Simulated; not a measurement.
Consider a (111) superlattice of 4 double layers of MgSe and 5 of CdS (both in the zinc blende type), in-plane lattice that of MgSe; the cell holds Mg4Se4Cd5S5 (MgSe and CdS held in this type, which need not be the stable form). Offsets are the edge of CdS less that of MgSe.

Values marked by level come from PBE (plane waves to 420 eV, PAW); HSE06 (plane waves to 420 eV, PAW). Geometries and values that name no level are of the first. Spin–orbit coupling is left out; PBE gaps are too small against experiment. Its k-point mesh 9×9×1, Fermi–Dirac width 0.01 eV. HSE06 ran on meshes of its own (6×6×2); its edges and gaps are taken over the mesh and over extra points off it, mostly where PBE has its edges.

Question: Predict its period, gap and valence offset.

Answer: 
| Item | Value |
|---|---|
| period | 30.78 Å |
| in-plane lattice vector | 4.239 Å |
| strain of bulk CdS held on this lattice, in plane and along the normal | +1.15 %, then -0.94 % |
| PBE gap of the superlattice over the mesh and listed points off it | 1.02 eV |
| valence offset, CdS less MgSe (PBE) | +0.27 eV |
| valence offset, CdS less MgSe (HSE06 edges on the PBE line-up) | +0.28 eV |
